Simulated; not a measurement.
This concerns the energy of the reaction as written. Reaction: C (graphite) + 2 Hf (hcp) → cell A. Negative: the products are lower in energy.

Cell A: a sheet of composition Hf2C laid out as a (111) plane of HfC (rock salt, Fm-3m), 3 atoms, hexagonal cell of 3.27 Å (9.2 Å²), symmetry P-3m1, 2.5 Å thick under 16 Å of vacuum, in-plane vectors held at the crystal's; planes from bottom to top: Hf | C | Hf; all atoms within 0.5 Å of the crystal's sites, so no reconstruction; a model cell; spin state with PBE: run without spin, k-point mesh 10×10×1.
```yaml
crystal:
  lattice:
    - [3.26682, 0.00000, 0.00000]
    - [-1.63341, 2.82915, 0.00000]
    - [0.00000, 0.00000, 18.66735]
  atoms:
    - { symbol: Hf, position: [0.33333, 0.66667, 0.56732] }
    - { symbol: C, position: [0.00000, 0.00000, 0.50000] }
    - { symbol: Hf, position: [0.66667, 0.33333, 0.43268] }
```

Reference: C (graphite, P6₃/mmc), 4 atoms in the cell, k-point mesh 18×18×6 on the run's own vectors. Conventional cell: a = b = 2.465 Å, c = 6.742 Å, α = β = 90.00°, γ = 120.00°.

Reference: Hf (hcp, P6₃/mmc), 2 atoms in the cell, k-point mesh 24×24×12 on the run's own vectors. Conventional cell: a = b = 3.170 Å, c = 5.023 Å, α = β = 90.00°, γ = 120.00°.

All numbers come from an electronic-structure code, plane waves with PAW, the program's default PAW set, cutoff 420 eV, 500 eV for r2SCAN. The structures are at rest with PBE+D3(BJ), within the held lattices; other levels are single points on them. Neutral cells; Fermi-Dirac smearing of at most 0.10 eV in the solids, energies taken to zero width. The lattices are those relaxed with PBE+D3(BJ) or held as stated, so at other levels the solids can be strained, which adds to the spread. A dispersion term (D3(BJ), or D4 for r2SCAN) was computed beside these levels and is taken off wherever the name lacks it. No zero-point or thermal terms. The runs are scalar-relativistic, without spin-orbit coupling. Cell A has symmetry P-3m1 and got no random move, so less symmetric positions, which may lie lower, weren't tried.

Predict the value from r2SCAN+D4.

0.07 eV, for C (graphite) + 2 Hf (hcp) → cell A.

List the value at the remaining levels and say how far they part.


```tsv
Method	value (eV)	less r2SCAN+D4
PBE	0.05	-0.02
PBE+D3(BJ)	0.49	0.42
r2SCAN	-0.02	-0.09
```

The levels span 0.51 eV, from r2SCAN (-0.02) to PBE+D3(BJ) (0.49).
